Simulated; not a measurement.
# TeO₂ (P2₁2₁2₁, No. 19)

Calculation: RPBE (PAW).

Run with plane-wave cutoff 520 eV, scalar-relativistic PAW data made under PBE.

Cell (relaxed at this level):

```cif
data_O8Te4
_chemical_formula_sum 'Te4 O8'
_space_group_name_H-M_alt 'P212121'
_space_group_IT_number 19
_space_group_name_Hall 'P 2ac 2ab'
_cell_length_a 4.70895
_cell_length_b 5.38225
_cell_length_c 9.26302
_cell_angle_alpha 90.000
_cell_angle_beta 90.000
_cell_angle_gamma 90.000
loop_
_space_group_symop_operation_xyz
  'x, y, z'
  '-x+1/2, -y, z+1/2'
  'x+1/2, -y+1/2, -z'
  '-x, y+1/2, -z+1/2'
loop_
_atom_site_label
_atom_site_type_symbol
_atom_site_symmetry_multiplicity
_atom_site_Wyckoff_symbol
_atom_site_fract_x
_atom_site_fract_y
_atom_site_fract_z
_atom_site_occupancy
Te1 Te 4 a 0.40185 0.07072 0.60837 1
O1 O 4 a 0.14348 0.72152 0.26936 1
O2 O 4 a 0.27975 0.34871 0.45613 1
```

```json
{
  "equilibrium_volume_per_atom": "19.55 Å³/atom"
}
```

Note: the cell is over a tenth larger than the published one: the level's own overestimate first of all, though another phase or state, or a fault of the published cell, is possible; the bulk modulus comes from volumes at which shape and atoms were relaxed.

Spin–orbit coupling is not included.

The computed numbers hold no vibrational or temperature effects.

Computing time: about 70 core-minutes (a rough figure).
